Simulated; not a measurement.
Abridged output:

```
Relaxation: its limit of steps is 60 (relax.max_steps)
Pseudopotential: Ta, paw, valence charge 13
Crystal: 1 atoms, lattice volume = 16.135 Å³
Basis set: ecut = 420 eV, 321 PW (Γ), exchange–correlation on 40×40×40 points (8 copies of the dense FFT grid, shifted against one another)
Bands: 11, of which v1, the nominal top of the filled ones, is band 7 counted from 1 (6 counted from 0)
Symmetry: 48 space group operations
k-points: 256 of 8000
Functional: x = pbesol(κ = 0.804, μ = 0.12345679012345678), c = pbesol(β = 0.046)
SCF iter   1: F=—  HF=-9806.404244 eV  |F-HF|=—  |Δ(HF+E_count)|=         —  Δρ=2.75e-3  dr2=5.68e-4  ethr=1.77e-3  ⟨swp⟩=5.9  Hψ=16269  notcnv=0
SCF iter   2: F=—  HF=-9806.403842 eV  |F-HF|=—  |Δ(HF+E_count)|=   4.02e-4  Δρ=1.17e-3  dr2=6.39e-5  ethr=4.37e-6  ⟨swp⟩=2.3  Hψ=6044  notcnv=0
SCF 1 converged in 6 iterations: F = -9806.403865 eV  dr2 = 3.80e-11
relax step   1: F+E_penalty+E_count = -9806.40386465 eV  Δ(F+E_penalty+E_count) = +0.000e0 eV  max|allowed force component| = 0.000e0 eV/Å  Δτ_max = 0.0000 Å  P = +22.487 GPa  Ω = 16.135 Å³  (6 SCF iters, dr2 threshold 1.00e-7 eV, accepted)
[... steps on the carried basis left out ...]
relax step   7: F+E_penalty+E_count = -9806.33801265 eV  Δ(F+E_penalty+E_count) = -3.638e-12 eV  max|allowed force component| = 0.000e0 eV/Å  Δτ_max = 0.0000 Å  P = +30.000 GPa  Ω = 15.732 Å³  stress off target by 2.46e-5 GPa  SCF on the basis re-selected at this cell (its energy is not comparable with the rows above)  (3 SCF iters)
SCF converged after 3 iterations
Free energy (F): -9806.338013 eV
Internal energy: -9806.328191 eV  (E = F + TS)
E sigma→0 (E₀):  -9806.333102 eV
Entropy (-TS):   -0.009822 eV (-9.822 meV/atom)
Fermi energy:    21.508286 eV
--- Forces (eV/Å), atoms counted from 1 ---
  atom   1  Ta     0.00000000     0.00000000     0.00000000
--- Stress (GPa, compression-positive) ---
       29.999975       0.000000      -0.000000
        0.000000      29.999975      -0.000000
       -0.000000       0.000000      29.999975
  P = ⅓ Tr σ = 30.0000 GPa (300.000 kbar)
--- Relaxed structure (5 steps of the walk, 4 accepted, 2 SCFs on fresh bases) ---
  cell:  # Å, volume = 15.7315 Å³
    - [-1.5784716009455912, 1.5784716009455912, 1.5784716009455912]
    - [1.5784716009455912, -1.5784716009455912, 1.5784716009455912]
    - [1.5784716009455912, 1.5784716009455912, -1.5784716009455912]
  atoms:
    - { symbol: Ta, position: [0.0, 0.0, 0.0] }
```

Q: What was computed, and what are the main results?

A: Ta in the bcc (W type) structure (space group Im-3m, No. 229), 1 atom in the cell, with Kohn–Sham DFT with the PBEsol functional, run with PAW and 420 eV plane waves, spin-orbit coupling left out. The last SCF converged to F = -9806.338013 eV, or -9806.3380 eV per atom, at a pressure of 30.00 GPa. The total energy compares only with runs of the same code, potentials and settings.

Each relaxation kept the symmetry of its starting cell; stability was not tested. Real tantalum is still bcc at this pressure.

Keys are those of the program.
